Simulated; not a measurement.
## Pd under a change: uniaxial strain ε_zz = +1.50 %

The parent structure is Pd in the fcc (Cu type) structure (space group Fm-3m, No. 225; a = 3.945 Å; relaxed with 0.1 eV smearing). Axes: x, y, z lie along the cube axes.

Now apply this change: uniaxial strain ε_zz = +1.50 %, all other strain components held at zero, atoms relaxed at fixed cell.

All numbers come from PBE, no spin-orbit coupling. Γ-centred 29×29×29 mesh, Fermi–Dirac width 0.1 eV.

* **Volume per atom**: 15.59 Å³ (base 15.35 Å³)
* **Energy relative to the base (free energy F)**: +2.1 meV/atom
* **Pressure (mean of the normal stresses, compression positive)**: -2.4 GPa (base 0.0 GPa)
* **Band gap**: zero (base zero)
* **Stress (xx, yy, zz, yz, xz, xy; compression positive)**: (-2.1, -2.1, -2.9, 0.0, 0.0, 0.0) GPa

Final structure:

```yaml
crystal:
  lattice:
    - [0.00000, 1.97275, 2.00234]
    - [1.97275, 0.00000, 2.00234]
    - [1.97275, 1.97275, 0.00000]
  atoms:
    - { symbol: Pd, position: [0.00000, 0.00000, 0.00000] }
```

No phonon test of stability was made. The final runs are not spin-polarised.
